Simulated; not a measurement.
## Monolayer 1T SnS2 under +6 % biaxial strain

Method: PBE (plane waves to 420 eV, PAW).

Set-up: 3 atoms; mesh 12x12x1; 0.025 eV smearing; dipole correction on; all atoms relaxed; start symmetry kept, larger cells not searched; no spin, no spin-orbit, no U.

The gap of the slab on its k-mesh comes out as 1.45 eV, the highest filled level below the top vacuum level is 6.94 eV and the energy released by relaxation comes out as 0.048 eV. The cost comes out as very roughly 40 core-seconds.
